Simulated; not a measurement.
**Bi2Te3, stacking variants**

The parent structure is Bi2Te3 in the Bi2Te3 type structure (space group R-3m, No. 166).

```cif
data_Bi6Te9
_chemical_formula_sum 'Bi6 Te9'
_space_group_name_H-M_alt 'R-3m :H'
_space_group_IT_number 166
_space_group_name_Hall '-R 3 2"'
_cell_length_a 4.39454
_cell_length_b 4.39454
_cell_length_c 31.38429
_cell_angle_alpha 90.000
_cell_angle_beta 90.000
_cell_angle_gamma 120.000
loop_
_atom_site_label
_atom_site_type_symbol
_atom_site_symmetry_multiplicity
_atom_site_Wyckoff_symbol
_atom_site_fract_x
_atom_site_fract_y
_atom_site_fract_z
_atom_site_occupancy
Bi1 Bi 6 c 0.00000 0.00000 0.39834 1
Te1 Te 3 a 0.00000 0.00000 0.00000 1
Te2 Te 6 c 0.00000 0.00000 0.21376 1
```
(The calculation used a cell of 5 atoms; values per cell refer to that cell.)

Each stacking is fully relaxed; shifts [u, v] are in units of the layer's in-plane vectors (at 120° in hexagonal layers), while a₁, a₂ are such vectors taken at 60°.

All numbers come from r2SCAN+rVV10 (PAW, no spin-orbit coupling).

Candidates:
(a) one layer a cell, next layer shifted by [0, 0], start P-3m1
(b) one layer a cell, next layer shifted by (a₁+a₂)/3, start R-3m
(c) two layers a cell, second shifted by (a₁+a₂)/3, start P-3m1
(d) two layers a cell, second turned by 180° and shifted by (a₁+a₂)/3, start P6_3mc

Base values:

The band gap is 0.68 eV.

Order them by band gap, lowest first.

(d) two layers a cell, second turned by 180° and shifted by (a₁+a₂)/3, start P6_3mc (0.78 eV), (c) two layers a cell, second shifted by (a₁+a₂)/3, start P-3m1 (0.84 eV), (a) one layer a cell, next layer shifted by [0, 0], start P-3m1 (0.87 eV), (b) one layer a cell, next layer shifted by (a₁+a₂)/3, start R-3m (1.01 eV)

With Bi and Te present, leaving out spin-orbit coupling can change the band edges. No phonon test of stability was made.
